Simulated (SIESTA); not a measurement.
# Input and output of a self-consistent single point for BN (P6_3mc, 12 atoms in the cell) (SIESTA)

Method of the run: GGA PBE, numerical atomic orbitals TZP, PseudoDojo PBE standard norm-conserving potentials (rewritten from UPF to PSML) in SIESTA.

Input:

```
# files in the folder: B.psml N.psml (PseudoDojo PBE standard)
SystemName  BN
SystemLabel siesta

NumberOfAtoms                12
NumberOfSpecies              2
%block ChemicalSpeciesLabel
  1 5 B
  2 7 N
%endblock ChemicalSpeciesLabel
LatticeConstant              1.0 Ang
%block LatticeVectors
     2.667579000    0.000000000    0.000000000
    -1.333790000    2.310192000    0.000000000
     0.000000000    0.000000000   13.089701000
%endblock LatticeVectors
AtomicCoordinatesFormat      Ang
%block AtomicCoordinatesAndAtomicSpecies
     0.000000000    0.000000000    0.000000000  1
     0.000000000    0.000000000    6.544850500  1
     1.333790667    0.770063230   10.906993358  1
    -0.000001667    1.540128770    4.362142858  1
     1.333790667    0.770063230    2.179435216  1
    -0.000001667    1.540128770    8.724285716  1
     0.000000000    0.000000000   11.448252495  2
     0.000000000    0.000000000    4.903401995  2
     1.333790667    0.770063230    9.265544853  2
    -0.000001667    1.540128770    2.720694353  2
     1.333790667    0.770063230    0.543222592  2
    -0.000001667    1.540128770    7.088073092  2
%endblock AtomicCoordinatesAndAtomicSpecies

XC.functional                GGA
XC.authors                   PBE
PAO.BasisSize                TZP
PAO.EnergyShift              0.01 Ry
MeshCutoff                   300 Ry
%block kgrid.MonkhorstPack
    6   0   0  0.0
    0   6   0  0.0
    0   0   1  0.0
%endblock kgrid.MonkhorstPack
OccupationFunction           MP
OccupationMPOrder            1
ElectronicTemperature        50.0 meV

MaxSCFIterations             150
SCF.Mixer.Method             Broyden
SCF.Mixer.Weight             0.25
SCF.Mixer.History            8
SCF.DM.Tolerance             1.0E-05
Diag.ParallelOverK           true
WriteForces                  true
```

Output, abridged:

```
reinit: Reading from file input.fdf

reinit: System Name: BN
reinit: System Label: siesta

coor:   Atomic-coordinates input format  =     Cartesian coordinates
coor:                                          (in Angstroms)

siesta: Atomic coordinates (Bohr) and species
siesta:      0.00000   0.00000   0.00000  1        1
siesta:      0.00000   0.00000  12.36797  1        2
siesta:      2.52050   1.45521  20.61123  1        3
siesta:     -0.00000   2.91042   8.24326  1        4
siesta:      2.52050   1.45521   4.11854  1        5
siesta:     -0.00000   2.91042  16.48651  1        6
siesta:      0.00000   0.00000  21.63406  2        7
siesta:      0.00000   0.00000   9.26609  2        8
siesta:      2.52050   1.45521  17.50934  2        9
siesta:     -0.00000   2.91042   5.14137  2       10
siesta:      2.52050   1.45521   1.02654  2       11
siesta:     -0.00000   2.91042  13.39452  2       12

siesta: System type = bulk

initatomlists: Number of atoms, orbitals, and projectors:     12   204    96

siesta: ******************** Simulation parameters ****************************
redata: Spin configuration                          = none
redata: Time-Reversal Symmetry                      = T
redata: Number of Atomic Species                    =        2
redata: Mesh Cutoff                                 =   300.0000 Ry
redata: Net charge of the system                    =     0.0000 |e|
redata: Min. number of SCF Iter                     =        0
redata: Max. number of SCF Iter                     =      150
redata: SCF convergence failure will abort job
redata: SCF mix quantity                            = Hamiltonian
redata: Mix DM or H after convergence               =   F
redata: Recompute H after scf cycle                 =   F
redata: Mix DM in first SCF step                    =   T
redata: No kicks to SCF
redata: DM Mixing Weight for Kicks                  =     0.5000
   [... lines left out ...]
diag: Used triangular part                          = Lower
diag: Absolute tolerance                            =  0.100E-15
diag: Orthogonalization factor                      =  0.100E-05
diag: Memory factor                                 =  1.0000

superc: Internal auxiliary supercell:     7 x     7 x     3  =     147
superc: Number of atoms, orbitals, and projectors:   1764  29988  14112

                        Single-point calculation

superc: Internal auxiliary supercell:     7 x     7 x     3  =     147
superc: Number of atoms, orbitals, and projectors:   1764  29988  14112

outcell: Unit cell vectors (Ang):
        2.667579    0.000000    0.000000
       -1.333790    2.310192    0.000000
        0.000000    0.000000   13.089701

outcell: Cell vector modules (Ang)   :    2.667579    2.667580   13.089701
outcell: Cell angles (23,13,12) (deg):     90.0000     90.0000    120.0000
outcell: Cell volume (Ang**3)        :     80.6668
new_DM -- step:     1
Initializing Density Matrix...

Attempting to read DM from file... Failed...
DM filled with atomic data:

InitMesh: MESH = 30 x 30 x 144 = 129600
InitMesh: Mesh cutoff (required, used) =   300.000   334.478 Ry

stepf: Methfessel-Paxton step function
       Using Hermite-Gauss polynomials of order  1
        iscf     Eharris(eV)        E_KS(eV)     FreeEng(eV)     dDmax    Ef(eV) dHmax(eV)
   scf:    1    -2173.609472    -2184.009133    -2184.009133  1.887679 -4.323502  3.228622
   scf:    2    -2187.090809    -2185.811707    -2185.811707  0.032926 -3.967197  1.340801
   scf:    3    -2186.156367    -2186.081532    -2186.081532  0.024615 -3.684664  0.245564
   scf:    4    -2186.104285    -2186.095129    -2186.095129  0.014924 -3.552215  0.013123
   scf:    5    -2186.095228    -2186.095187    -2186.095187  0.000750 -3.556612  0.004647
   scf:    6    -2186.095189    -2186.095190    -2186.095190  0.000364 -3.553575  0.003312
   scf:    7    -2186.095206    -2186.095198    -2186.095198  0.000299 -3.554135  0.000850
   scf:    8    -2186.095200    -2186.095199    -2186.095199  0.000111 -3.554196  0.000244
   scf:    9    -2186.095199    -2186.095199    -2186.095199  0.000031 -3.554204  0.000099
   scf:   10    -2186.095199    -2186.095199    -2186.095199  0.000010 -3.554202  0.000066
   scf:   11    -2186.095199    -2186.095199    -2186.095199  0.000005 -3.554199  0.000043
SCF Convergence by DM+H criterion
max |DM_out - DM_in|         :     0.0000045472
max |H_out - H_in|      (eV) :     0.0000426859
SCF cycle converged after 11 iterations

Using DM_out to compute the final energy and forces

siesta: E_KS(eV) =            -2186.0952

siesta: E_KS - E_eggbox =     -2186.0952

siesta: Atomic forces (eV/Ang):
     1    0.000032   -0.000018    0.029298
     2   -0.000032    0.000018    0.029298
     3   -0.000031    0.000017   -0.184581
     4    0.000031   -0.000017   -0.184581
     5   -0.000028    0.000017   -0.023564
     6    0.000028   -0.000017   -0.023564
     7    0.000050   -0.000029   -0.045086
     8   -0.000050    0.000029   -0.045086
     9   -0.000029    0.000018    0.108877
    10    0.000029   -0.000018    0.108877
    11   -0.000035    0.000019    0.115233
    12    0.000035   -0.000019    0.115233
   Tot    0.000000    0.000000    0.000354
   Max    0.184581
   Res    0.058996    sqrt( Sum f_i^2 / 3N )
   Max    0.184581    constrained

Stress tensor Voigt[x,y,z,yz,xz,xy] (kbar):      340.19      340.19      323.25       -0.00        0.00       -0.00
(Free)E + p*V (eV/cell)    -2202.9391
Target enthalpy (eV/cell)    -2186.0952

siesta: Program's energy decomposition (eV):
siesta: Ebs     =      -654.919787
siesta: Eions   =      3644.963265
siesta: Ena     =       862.051145
siesta: Ekin    =      1471.122415
siesta: Enl     =      -154.109454
siesta: Eso     =         0.000000
siesta: Edftu   =         0.000000
siesta: DEna    =       -24.539771
siesta: DUscf   =         2.790518
siesta: DUext   =         0.000000
siesta: Ex      =      -638.304018
siesta: Ec      =       -60.142769
siesta: Exc     =      -698.446787
siesta: Eharris =     -2186.095199
siesta: Etot    =     -2186.095199
siesta: FreeEng =     -2186.095199

siesta: Atomic forces (eV/Ang):
siesta:      1    0.000032   -0.000018    0.029298
siesta:      2   -0.000032    0.000018    0.029298
siesta:      3   -0.000031    0.000017   -0.184581
siesta:      4    0.000031   -0.000017   -0.184581
siesta:      5   -0.000028    0.000017   -0.023564
siesta:      6    0.000028   -0.000017   -0.023564
siesta:      7    0.000050   -0.000029   -0.045086
siesta:      8   -0.000050    0.000029   -0.045086
siesta:      9   -0.000029    0.000018    0.108877
siesta:     10    0.000029   -0.000018    0.108877
siesta:     11   -0.000035    0.000019    0.115233
siesta:     12    0.000035   -0.000019    0.115233
siesta: ----------------------------------------
siesta:    Tot    0.000000    0.000000    0.000354

siesta: Stress tensor (static) (eV/Ang**3):
siesta:     0.212332   -0.000002   -0.000000
siesta:    -0.000002    0.212331    0.000000
siesta:     0.000000   -0.000000    0.201760

siesta: Cell volume =         80.666849 Ang**3

siesta: Pressure (static):
siesta:                Solid            Molecule  Units
siesta:          -0.00227420         -0.00220945  Ry/Bohr**3
siesta:          -0.20880760         -0.20286278  eV/Ang**3
siesta:        -334.54666240       -325.02200381  kBar
```

The run converged in 11 iterations.

The starting cell was generated: these elements placed on a structure prototype, without a prior relaxation; it need not be a known phase or ordering of this composition. Its lattice was rescaled by a random factor within 2.5 % of one. Values carry the incompleteness of an atom-centred basis. With a pressure of about -33 GPa the cell is away from its equilibrium volume at this level.

Cost on one core of a shared machine: roughly 90 s.
